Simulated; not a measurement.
**A worked fit of the energy of slabs against their depth, with one run withheld: a (111) slab of HfO2 (cut from a parent of space group no. 225; 9 atoms in the cell)**

```
CELL_PARAMETERS angstrom
      3.58133     0.00000     0.00000
      1.79066     3.10152     0.00000
      0.00000     0.00000    21.31030
ATOMIC_POSITIONS crystal
  Hf 0.66667 0.66667 0.36278
  Hf 0.00000 0.00000 0.50000
  Hf 0.33333 0.33333 0.63722
  O  0.33333 0.33333 0.32848
  O  0.00000 0.00000 0.39709
  O  0.66667 0.66667 0.46570
  O  0.33333 0.33333 0.53431
  O  0.00000 0.00000 0.60291
  O  0.66667 0.66667 0.67152
```
(The smallest cell of the table.)

Computed with PBE (plane waves, PAW).

Base settings: basis.ecutwfc = 420 eV; kpoints.mp_grid.grid = 7 7 1; hamiltonian.xc = pbe; hamiltonian.pseudopotentials = {kind: paw} (the program's default PAW files); scf.occupations.method = fermi_dirac; scf.occupations.width = 0.02 eV.

The starting cell has typed, rounded lattice constants, without a prior relaxation at this level. The slab is cut from that crystal, and its faces are unrelaxed. Its lattice was rescaled by up to half a per cent. Spin polarisation is off, though cut faces can carry moments; a gap of a slab can lie between surface states.

Deep slabs follow E = 2Aγ + N·e, so a straight line through E against N gives the surface energy without a separate bulk run; a round N·e is taken off to keep the numbers short. The area A is 11.108 Å².

```
atoms N  E − N·(-5620.427 eV) (eV)
-------  -------------------------
9                           0.8254
12                          0.7056
15                          0.5855
18                          0.4661
21                               ?
24                          0.2281
30                         -0.0116
```

Question: Fit the line to the 6 rows given and predict the withheld one.

Answer: Means: x̄ = 18.000, ȳ = 0.46652. Σ(x − x̄)(y − ȳ) = -12.19 and Σ(x − x̄)² = 306.0, so b = -0.03983 and a = ȳ − b·x̄ = 1.1835; γ = a/2A = 0.854 J/m² (unrelaxed) and e = -5620.4668 eV per atom. The largest residual of the fitted rows is 0.00055. At x = 21 the line gives 0.3471 eV. The run gave 0.3472 eV, a miss of 0.0001 eV. The table is a window of a longer ladder. The rows were chosen because the form fits them, the withheld one included, so this shows the method and is no test of the form.

Left out of this page: 2 runs of the series outside the window shown, repeating another row's setting, or not comparable.

Keys are those of the program.
